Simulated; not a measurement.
Step 2 of the relaxation of Ta vacancy + N interstitial in bcc Ta, charge 0: positions (Å) and forces (eV/Å). The numbers are results of PBE, PAW (plane waves to 420 eV), not measurements. 4×4×4 shifted k-points, no spin polarisation. The relaxation began from host sites. No random moves were made, so the site's symmetry is held. Other starts of this defect can end lower.

```
54
Lattice="9.9571 0.0000 0.0000 0.0000 9.9571 0.0000 0.0000 0.0000 9.9571" Properties=species:S:1:pos:R:3:forces:R:3 pbc="T T T"
Ta     1.5971     1.5764     1.5764   -0.1931   -0.6907   -0.6907
Ta    -0.0202     0.0000     3.3770    0.0781    0.0000    0.0717
Ta     1.6576     1.6648     4.9785    0.0706    0.0841    0.0000
Ta    -0.0202     0.0000     6.5801    0.0781    0.0000   -0.0717
Ta     1.5971     1.5764     8.3806   -0.1931   -0.6907    0.6907
Ta    -0.0202     3.3770     0.0000    0.0781    0.0717    0.0000
Ta     1.6576     4.9785     1.6648    0.0706    0.0000    0.0841
Ta    -0.0048     3.2952     3.2952   -0.0691    0.0622    0.0622
Ta     1.6492     4.9785     4.9785   -0.0203    0.0000    0.0000
Ta    -0.0048     3.2952     6.6619   -0.0691    0.0622   -0.0622
Ta     1.6576     4.9785     8.2923    0.0706    0.0000   -0.0841
Ta    -0.0202     6.5801     0.0000    0.0781   -0.0717    0.0000
Ta     1.5971     8.3806     1.5764   -0.1931    0.6907   -0.6907
Ta    -0.0048     6.6619     3.2952   -0.0691   -0.0622    0.0622
Ta     1.6576     8.2923     4.9785    0.0706   -0.0841    0.0000
Ta    -0.0048     6.6619     6.6619   -0.0691   -0.0622   -0.0622
Ta     1.5971     8.3806     8.3806   -0.1931    0.6907    0.6907
Ta     3.5139     0.0000     0.0000    0.8578    0.0000    0.0000
Ta     4.9987     1.6825     1.6825   -0.0867    0.1192    0.1192
Ta     3.3117     0.0000     3.3028   -0.0528    0.0000    0.0986
Ta     4.9836     1.6524     4.9785   -0.0766    0.0109    0.0000
Ta     3.3117     0.0000     6.6543   -0.0528    0.0000   -0.0986
Ta     4.9987     1.6825     8.2746   -0.0867    0.1192   -0.1192
Ta     3.3117     3.3028     0.0000   -0.0528    0.0986    0.0000
Ta     4.9836     4.9785     1.6524   -0.0766    0.0000    0.0109
Ta     3.3024     3.3121     3.3121   -0.0597    0.0274    0.0274
Ta     4.9769     4.9785     4.9785   -0.0303    0.0000    0.0000
Ta     3.3024     3.3121     6.6450   -0.0597    0.0274   -0.0274
Ta     4.9836     4.9785     8.3047   -0.0766    0.0000   -0.0109
Ta     3.3117     6.6543     0.0000   -0.0528   -0.0986    0.0000
Ta     4.9987     8.2746     1.6825   -0.0867   -0.1192    0.1192
Ta     3.3024     6.6450     3.3121   -0.0597   -0.0274    0.0274
Ta     4.9836     8.3047     4.9785   -0.0766   -0.0109    0.0000
Ta     3.3024     6.6450     6.6450   -0.0597   -0.0274   -0.0274
Ta     4.9987     8.2746     8.2746   -0.0867   -0.1192   -0.1192
Ta     6.5607     0.0000     0.0000    0.0763    0.0000    0.0000
Ta     8.2929     1.6364     1.6364    0.1618   -0.0831   -0.0831
Ta     6.6579     0.0000     3.3107   -0.0242    0.0000    0.0417
Ta     8.2859     1.6568     4.9785   -0.1014    0.1595    0.0000
Ta     6.6579     0.0000     6.6463   -0.0242    0.0000   -0.0417
Ta     8.2929     1.6364     8.3207    0.1618   -0.0831    0.0831
Ta     6.6579     3.3107     0.0000   -0.0242    0.0417    0.0000
Ta     8.2859     4.9785     1.6568   -0.1014    0.0000    0.1595
Ta     6.6491     3.3089     3.3089   -0.0130    0.0483    0.0483
Ta     8.3080     4.9785     4.9785    0.0651    0.0000    0.0000
Ta     6.6491     3.3089     6.6482   -0.0130    0.0483   -0.0483
Ta     8.2859     4.9785     8.3003   -0.1014    0.0000   -0.1595
Ta     6.6579     6.6463     0.0000   -0.0242   -0.0417    0.0000
Ta     8.2929     8.3207     1.6364    0.1618    0.0831   -0.0831
Ta     6.6491     6.6482     3.3089   -0.0130   -0.0483    0.0483
Ta     8.2859     8.3003     4.9785   -0.1014   -0.1595    0.0000
Ta     6.6491     6.6482     6.6482   -0.0130   -0.0483   -0.0483
Ta     8.2929     8.3207     8.3207    0.1618    0.0831    0.0831
N      1.4229     0.0000     0.0000    0.5159    0.0000    0.0000
```

The cell's energy here lies 0.42 eV above the relaxed end, reached after 7 steps.
